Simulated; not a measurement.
Cell of (InP)7/(ZnS)7 zinc blende (110) superlattice on AlAs, relaxed at this level with a, b, angles of the cell held:

```yaml
crystal:
  lattice:
    - [4.05122, 0.00000, 0.00000]
    - [0.00000, 5.72716, 0.00000]
    - [0.00000, 0.00000, 28.24536]
  atoms:
    - { symbol: In, position: [0.00000, 0.00217, 0.00230] }
    - { symbol: P, position: [0.50000, 0.26430, 0.99821] }
    - { symbol: In, position: [0.50000, 0.48792, 0.07647] }
    - { symbol: P, position: [0.00000, 0.75277, 0.07720] }
    - { symbol: In, position: [0.00000, 0.99093, 0.15390] }
    - { symbol: P, position: [0.50000, 0.25418, 0.15375] }
    - { symbol: In, position: [0.50000, 0.49078, 0.23062] }
    - { symbol: P, position: [0.00000, 0.75371, 0.23062] }
    - { symbol: In, position: [0.00000, 0.99093, 0.30734] }
    - { symbol: P, position: [0.50000, 0.25418, 0.30749] }
    - { symbol: In, position: [0.50000, 0.48792, 0.38477] }
    - { symbol: P, position: [0.00000, 0.75277, 0.38403] }
    - { symbol: In, position: [0.00000, 0.00217, 0.45894] }
    - { symbol: P, position: [0.50000, 0.26430, 0.46303] }
    - { symbol: Zn, position: [0.50000, 0.50143, 0.53126] }
    - { symbol: S, position: [0.00000, 0.74094, 0.53370] }
    - { symbol: Zn, position: [0.00000, 0.00862, 0.59874] }
    - { symbol: S, position: [0.50000, 0.24615, 0.59845] }
    - { symbol: Zn, position: [0.50000, 0.50599, 0.66450] }
    - { symbol: S, position: [0.00000, 0.74629, 0.66446] }
    - { symbol: Zn, position: [0.00000, 0.00577, 0.73062] }
    - { symbol: S, position: [0.50000, 0.24633, 0.73062] }
    - { symbol: Zn, position: [0.50000, 0.50599, 0.79674] }
    - { symbol: S, position: [0.00000, 0.74629, 0.79678] }
    - { symbol: Zn, position: [0.00000, 0.00862, 0.86250] }
    - { symbol: S, position: [0.50000, 0.24615, 0.86278] }
    - { symbol: Zn, position: [0.50000, 0.50143, 0.92997] }
    - { symbol: S, position: [0.00000, 0.74094, 0.92754] }
```

Level of theory: PBE (plane waves to 420 eV, PAW). Scalar-relativistic, without spin–orbit coupling. Its k-point mesh 6×4×1, Fermi–Dirac width 0.01 eV.

### Question
Give the plane-averaged electrostatic potential energy of an electron along the normal (the smooth PAW potential), about its mean over the cell.

### Answer
```
z (Å) | V (eV)
    0.000 |  -4.93
    0.294 | ##### -3.50
    0.588 | ################ -0.02
    0.883 | ########################### 3.04
    1.324 | ########################## 2.91
    1.618 | ############### -0.49
    1.912 | #### -3.91
    2.207 |  -4.97
    2.501 | ###### -3.25
    2.795 | ################## 0.54
    3.089 | ############################ 3.58
    3.531 | ########################## 2.79
    3.825 | ############## -0.87
    4.119 | ### -4.14
    4.413 |  -4.89
    4.708 | ####### -2.86
    5.002 | #################### 0.98
    5.296 | ############################# 3.70
    5.737 | ######################### 2.39
    6.032 | ############ -1.39
    6.326 | ## -4.40
    6.620 | # -4.79
    6.914 | ######## -2.44
    7.208 | ##################### 1.45
    7.650 | ############################## 3.96
    7.944 | ####################### 1.98
    8.238 | ########## -1.87
    8.532 | # -4.59
    8.827 | # -4.63
    9.121 | ########## -1.96
    9.415 | ####################### 1.93
    9.856 | ############################## 3.93
   10.151 | ###################### 1.61
   10.445 | ######### -2.32
   10.739 | # -4.77
   11.033 | ## -4.49
   11.328 | ########### -1.59
   11.622 | ######################## 2.16
   12.063 | ############################ 3.52
   12.357 | #################### 1.00
   12.652 | ######## -2.66
   12.946 | # -4.80
   13.240 | ## -4.22
   13.534 | ############# -1.01
   13.828 | ########################## 2.82
   14.270 | ########################### 3.27
   14.564 | ################## 0.40
   14.858 | ########### -1.68
   15.152 | ########## -1.82
   15.447 | ################ -0.24
   15.741 | ######################### 2.64
   16.035 | ############################# 3.82
   16.476 | ################ -0.05
   16.771 | ########### -1.80
   17.065 | ########### -1.75
   17.359 | ################# 0.13
   17.653 | ########################### 3.04
   17.948 | ############################ 3.57
   18.242 | ################### 0.86
   18.683 | ########## -1.93
   18.977 | ########### -1.55
   19.272 | ################### 0.64
   19.566 | ############################ 3.45
   19.860 | ############################ 3.30
   20.154 | ################## 0.43
   20.448 | ########### -1.64
   20.890 | ############ -1.34
   21.184 | #################### 1.09
   21.478 | ############################# 3.70
   21.772 | ########################## 2.94
   22.067 | ################# 0.01
   22.361 | ########### -1.79
   22.802 | ############# -1.09
   23.096 | ###################### 1.54
   23.391 | ############################# 3.83
   23.685 | ######################### 2.45
   23.979 | ############### -0.44
   24.273 | ########## -1.91
   24.568 | ########### -1.57
   25.009 | ######################## 2.09
   25.303 | ############################## 3.92
   25.597 | ####################### 1.99
   25.892 | ############## -0.73
   26.186 | ########## -1.94
   26.480 | ############ -1.39
   26.774 | #################### 1.07
   27.216 | ############################## 4.04
   27.510 | ######################## 2.11
   27.804 | ########## -1.89
   28.098 | # -4.60
```
